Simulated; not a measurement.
**PbI2: x(Pd) = 0.25, 12 atoms, P-3m1**

Base system: PbI$_{2}$ in the CdI2 type structure (space group P-3m1, No. 164; a = 4.559 Å, c = 6.973 Å).

The other end (x = 1) is PdI2 in the CdI2 type structure (space group P-3m1, No. 164; a hypothetical phase, not in the database extracts checked; layered, stacked along the Cartesian z axis): 27.52 Å³/atom, gap zero; this end may not be an ambient phase.

It is then changed as follows: Pd replaces 25.0 % of the Pb, ordered in a cell of 12 atoms (starting symmetry P-3m1) and fully relaxed.

Method: PBE-D3(BJ), without spin-orbit coupling, earlier PAW set. k-mesh 6×6×7 (Γ-centred); smearing 0.05 eV (Fermi–Dirac), for the changed cell.

| quantity | base | changed | shift |
|---|---|---|---|
| volume per atom | 41.84 Å³ | 38.81 Å³ | -3.03 Å³ |
| density | 6.10 g/cm³ | 6.22 g/cm³ | +0.12 g/cm³ |
| shortest interatomic distance | 3.240 Å | 2.876 Å | -0.364 Å |
| band gap | 2.19 eV | 0.27 eV | -1.92 eV |
| gap character (in this cell's own zone, which can be folded) | – | indirect, Γ → M | – |
| magnetic state | not spin-polarised | ferromagnetic | – |
| mixing energy (to 0.01 eV only: unlike meshes or grids) (against an end that may be hypothetical) | – | +0.05 eV/atom | – |
| deviation of the volume from the linear (Vegard-type) interpolation | – | +1.4 % | – |
| mean first-shell distances | – | Pb–I 3.228 Å (end compound 3.240 Å), Pd–I 2.876 Å (end compound 2.807 Å) | – |

Final structure:

```xyz
12
Lattice="8.9296 0.0000 0.0000 -4.4648 7.7333 0.0000 0.0000 0.0000 6.7436" Properties=species:S:1:pos:R:3 pbc="T T T"
Pd     0.0000     0.0000     0.0000
Pb    -2.2324     3.8667     0.0000
Pb     4.4648     0.0000     0.0000
Pb     2.2324     3.8667     0.0000
I      0.0000     2.3077     1.7161
I     -2.4663     6.5795     1.7161
I      4.4648     2.5778     1.9743
I      2.4663     6.5795     1.7161
I      1.9985     1.1538     5.0274
I      0.0000     5.1555     4.7693
I      6.9311     1.1538     5.0274
I      4.4648     5.4256     5.0274
```

The magnetic state is the one reached from the starting moments; the real material's order can differ, and small cells can't hold many antiferromagnetic ones. These are small ordered cells, not random alloys; other orderings at the same x differ. With I and Pb present, leaving out spin-orbit coupling can change the band edges. Whether these cells are dynamically stable was not tested. Where the two band edges lie in opposite spin channels, the gap is a spin-flip gap. Spin-polarised in the final run: PdPb3I8; the other runs are not. PdI2 has a high density of states at the Fermi level and may be magnetic at this level. The zero or small gap of PdPb3I8 can change with the level of theory.
